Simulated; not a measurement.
The parent structure is TiC in the rock salt structure (space group Fm-3m, No. 225).

```
TiC
1.0
    0.00000     2.16652     2.16652
    2.16652     0.00000     2.16652
    2.16652     2.16652     0.00000
C Ti
1 1
Direct
  0.00000   0.00000   0.00000
  0.50000   0.50000   0.50000
```

Cartesian axes are those of the cell as printed.

All numbers come from PBE (PAW; 420 eV plane waves; no SOC).

Base values:

- Shortest interatomic distance = 2.167 Å

It is then changed as follows: a free-standing slab of 4 layers (8 atoms, 2 a layer) is cut normal to the z axis, with 15 Å of vacuum and the in-plane cell held at bulk.

Task: Estimate the effect on the shortest interatomic distance and excess energy per area of both faces.

Result: The shortest interatomic distance decreases by 0.082 Å, from 2.167 Å to 2.085 Å; the excess energy per area of both faces (slab less bulk energy over the cell's area: twice a surface energy) is 3.3 J/m² (uncertain by up to 0.1 J/m²).

Slab and bulk use different k-meshes, which limits the precision of the excess energy. No phonon test of stability was made. All final runs are without spin polarisation.
